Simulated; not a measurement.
**Si under a change: tensor shear ε_xz = +1.40 %**

Base system: Si (space group C2/m, No. 12; a cell from a computed database, its experimental status unchecked).

```
CELL_PARAMETERS angstrom
      6.90138    -1.92005     0.00000
      6.90138     1.92005     0.00000
     -0.74463     0.00000     6.28217
ATOMIC_POSITIONS crystal
  Si 0.05530 0.05530 0.87333
  Si 0.94470 0.94470 0.12667
  Si 0.55907 0.55907 0.65330
  Si 0.44093 0.44093 0.34670
  Si 0.21253 0.21253 0.05698
  Si 0.78747 0.78747 0.94302
  Si 0.72703 0.72703 0.58571
  Si 0.27297 0.27297 0.41429
```

Cartesian axes are those of the cell as printed.

One thing is altered: a pure shear with ε_xz = ε_zx = 0.0140, atoms relaxed at fixed cell.

Level of theory: DFT with PBEsol, PAW potentials and a 420 eV plane-wave cutoff, no spin-orbit coupling. Γ-centred 9×9×6 mesh, Fermi–Dirac width 0.05 eV.

The volume per atom remains 20.81 Å³ and the space group is still C2/m (No. 12). The shortest interatomic distance increases by 0.0061 Å to 2.322 Å and the energy increases by 3.0 meV/atom. The pressure (mean of the normal stresses, compression positive) goes from zero to -0.7 kbar and the band gap drops by 0.10 eV (0.16 eV → 0.06 eV) (uncertain: the edges found look like a band crossing or inverted bands; both cells). The largest internal atomic displacement is 0.015 Å and the stress (xx, yy, zz, yz, xz, xy; compression positive) is (-0.21, 0.24, -0.24, 0.00, -1.63, 0.00) GPa.

Cost of the whole job for the changed cell (relaxation, final SCF and bands): roughly 2.5 core-minutes.

The cells carry an imposed strain or load. Stability against distortions was not tested. This is not the structure that Si has at room temperature and ambient pressure. The zero or small gap of Si can change with the level of theory.
